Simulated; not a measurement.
**Ba: stress against strain**

Ba (bcc, Im-3m, 63.409 Å³/atom and stress up to 0.01 GPa in the relaxed cell) under an equal strain ε in the (001) plane with the normal axis free, as in a coherent film. PBE in a plane-wave DFT program (PAW, default set), 420 eV, 19×19×19 Γ-centred mesh, Fermi-Dirac smearing 0.10 eV. Stress is positive for a compressed cell.

Here s stands for strain and y for stress xx.

| strain (%) | stress xx (GPa) |
|---|---|
| -3.00 | ? |
| -1.50 | 0.14 |
| -1.00 | 0.10 |
| -0.50 | 0.05 |
| 0.00 | 0.00 |
| 0.50 | -0.05 |
| 1.00 | -0.10 |
| 1.50 | -0.15 |

Using a straight line, estimate the missing y at s = -3.00 from the other rows, showing the fit.

Means: s 0, y -0.001. About the means, the sum of products is -0.68500 and the sum of squares of s is 7.0000; the slope is their ratio. Least squares gives y = -0.001 - 0.0979·s. Residuals (row less fit): -0.006, 0.003, 0.002, 0.001, 0.000, -0.001, -0.002; standard error 0.003 (degrees of freedom: 5). The slope gives the biaxial elastic modulus of this plane = about 9.8 GPa. At the withheld row, y = -0.001 - 0.0979 × (-3.0) = 0.293 GPa. The calculation gives 0.25 GPa, 0.043 GPa below the prediction (10.7 % of the range of y in the table). The row lies outside the fitted rows, so this is an extrapolation. The scatter of the fitted rows lies at the last printed digit.

A polynomial of degree 2 through the 12 other runs of the series gives 0.26 there, so most of the miss is curvature that the fit leaves out. In a metal these values are sensitive to mesh and smearing; energies are taken to zero smearing, stresses follow the free energy. Rows are the converged runs of the series near zero and its far end; series whose fitted rows scatter by over a few per cent of the range, as at a crossing or softening among them, aren't shown in this form, nor equations of state whose B0' disagrees with the runs' pressures. Most that stay on the fit to the last digits aren't either.
